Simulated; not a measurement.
# TiC, alloy series

The parent structure is TiC in the rock salt structure (space group Fm-3m, No. 225; a = 4.329 Å).

The other end (x = 1) is TiOs in the rock salt structure (space group Fm-3m, No. 225; a hypothetical phase, not in the database extracts checked): 16.46 Å³/atom, gap zero; this end may not be an ambient phase.

Os replaces a fraction x of C; each row is one arrangement (x, atoms in the cell, starting space group or random), fully relaxed.

All numbers come from Kohn–Sham DFT with the r2SCAN functional, run with PAW and 500 eV plane waves, without spin-orbit coupling, earlier PAW set.

Notes on the quantities. mixing energy: to 0.01 eV only: unlike meshes or grids; against an end that may be hypothetical; deviation of the volume from the linear: Vegard-type) interpolation.

```json
[
 {"change": "base", "mixing energy": "–", "deviation of the volume from the linear": "–", "shortest interatomic distance": "216.4 pm"},
 {"change": "x(Os) = 0.333, 6 atoms, Immm", "mixing energy": "+0.30 eV/atom", "deviation of the volume from the linear": "+2.1 %", "shortest interatomic distance": "206.3 pm"},
 {"change": "x(Os) = 0.5, 4 atoms, R-3m", "mixing energy": "-0.35 eV/atom", "deviation of the volume from the linear": "-4.9 %", "shortest interatomic distance": "211.0 pm"},
 {"change": "x(Os) = 0.5, 4 atoms, P4/mmm", "mixing energy": "+0.67 eV/atom", "deviation of the volume from the linear": "+6.1 %", "shortest interatomic distance": "238.4 pm"},
 {"change": "x(Os) = 0.5, 8 atoms, I4_1/amd", "mixing energy": "+0.40 eV/atom", "deviation of the volume from the linear": "+4.0 %", "shortest interatomic distance": "203.9 pm"},
 {"change": "x(Os) = 0.667, 6 atoms, P-3m1", "mixing energy": "-0.47 eV/atom", "deviation of the volume from the linear": "-6.2 %", "shortest interatomic distance": "210.7 pm"},
 {"change": "x(Os) = 0.667, 6 atoms, Immm", "mixing energy": "-0.33 eV/atom", "deviation of the volume from the linear": "-3.8 %", "shortest interatomic distance": "205.7 pm"},
 {"change": "x(Os) = 0.75, 8 atoms, I4/mmm", "mixing energy": "+0.15 eV/atom", "deviation of the volume from the linear": "+3.0 %", "shortest interatomic distance": "196.6 pm"}
]
```

These are small ordered cells, not random alloys; other orderings at the same x differ. With Os present, leaving out spin-orbit coupling can change the band edges. No phonon test of stability was made. The final runs are not spin-polarised. Under x(Os) = 0.5, 4 atoms, R-3m, x(Os) = 0.667, 6 atoms, P-3m1 and x(Os) = 0.667, 6 atoms, Immm the cell changed shape so far that it is another structure.
